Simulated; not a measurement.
The parent structure is CsPbBr$_{3}$ in the cubic perovskite structure (space group Pm-3m, No. 221; a = 5.872 Å). Axes: x, y, z lie along the cube axes.

Computed with PBEsol, no SOC.

Now apply this change: an isotropic linear strain of −1.80 %, atoms relaxed at fixed cell.

Q: Predict the stress tensor and what it implies for the stiffness.

A: Stress of the strained cell less that of the base (GPa, compression positive):
```
   1.34    0.00    0.00
   0.00    1.34    0.00
   0.00    0.00    1.34
```

Then B = −ΔP/(ΔV/V₀) with ΔV/V₀ = -0.0530 gives secant stiffness values (nonlinear terms included at this strain): B ≈ 25 GPa.

As a check, the harmonic strain energy −½ V₀ Δσ:ε is 9.1 meV/atom; the computed energy rise is 8.5 meV/atom.

No phonon test of stability was made. Many cubic perovskites are stable only at high temperature; tilts and polar distortions were not tested. This is not the structure that CsPbBr3 has at room temperature and ambient pressure.
